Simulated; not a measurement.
# A thin layer of composition HfTe2 (3 atoms a cell, 3.5 Å from the lowest to the highest atom), built from the crystal HfTe2 of space group 164, at the in-plane lattice given

These are PBE with D3(BJ) dispersion (plane waves to 420 eV, PAW) values and carry that method's errors.

Model: 3-atom slab, 9x9x1 mesh, Fermi-Dirac 0.1 eV, dipole correction, all atoms relaxed; symmetry of the start imposed; no spin, no spin-orbit, no U.

End structure:

```xyz
3
Lattice="3.9924 0.0000 0.0000 -1.9962 3.4575 0.0000 0.0000 0.0000 20.5000" Properties=species:S:1:pos:R:3 pbc="T T T"
Te     1.9962     1.1525     7.9844
Hf     0.0000     0.0000     9.7391
Te     0.0000     2.3050    11.4938
```

```json
{
  "work_function_of_the_top_face": "4.80 eV",
  "energy_released_by_relaxation": "0.002 eV",
  "cost": "about 60 core-seconds (a rough figure)"
}
```
